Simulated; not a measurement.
## (Al,La)N: Al5La3N8

A 16-atom cell of (Al,La)N started in the wurtzite structure, site fractions Al 0.625, La 0.375, short-range order -0.07 among the nearest mixed sites of the first mixed sublattice (0 is random, a negative value favours unlike neighbours), space group P1 at the end.

Method: PBE (plane waves to 420 eV, PAW). Scalar-relativistic, without spin–orbit coupling; PBE gaps are too small against experiment. Its k-point mesh 3×4×4, Fermi–Dirac width 0.01 eV.

- volume per atom = 13.75 Å³
- La–N bonds (within 1.22 times the sum of covalent radii) = 2.733 Å on average, from 2.325 to 3.367 (21)
- Al–N bonds (within 1.22 times the sum of covalent radii) = 1.936 Å on average, from 1.860 to 2.107 (20)
- check of the structure type = not passed: over a tenth of the atoms count other neighbours than the ideal type within 1.2 times their shortest bond (scaled by covalent radii), so no mixing enthalpy is given
- PBE gap over the mesh and listed points off it = 2.04 eV

```xyz
16
Lattice="7.1143 0.0223 0.0321 0.0183 5.7927 -0.0451 0.0246 -0.0405 5.3401" Properties=species:S:1:pos:R:3 pbc="T T T"
La     0.1234     1.6823    -0.0902
Al     3.4646     2.0171    -0.0112
Al     2.1613     4.9507    -0.1080
Al     5.2916     4.7662     0.0419
Al     1.8126     1.0034     2.6263
La     4.8210     0.8768     2.6266
Al     3.5021     3.8739     2.5164
La     0.2744     3.9803     2.4853
N     -0.0039     1.4722     2.5704
N      2.8675     2.2904     1.7628
N      2.3175     5.1724     1.7783
N      5.1816     4.3461     1.8709
N      2.2826     0.8327     4.4302
N      5.0606     0.8418     5.2817
N      3.6629     3.7792     4.4994
N      0.1841     4.3061     4.9751
```
